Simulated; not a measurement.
System: BaAl₄ (I4/mmm, No. 139). Method: r²SCAN+SOC (PAW).

Run with plane-wave cutoff 560 eV, 18×18×18 k mesh, Fermi–Dirac smearing 0.05 eV, PAW data made under PBE.

Properties against volume:

Shape and atoms are relaxed at each volume.

```
V (Å³/atom)  P (GPa)   c (Å)  a (Å)
-----------  -------  ------  -----
22.676          2.42  11.204  4.499
23.148          1.15  11.266  4.533
23.620          0.01  11.328  4.566
24.093         -1.03  11.390  4.599
24.565         -1.96  11.452  4.632
```

Note: the bulk modulus comes from volumes at which shape and atoms were relaxed.
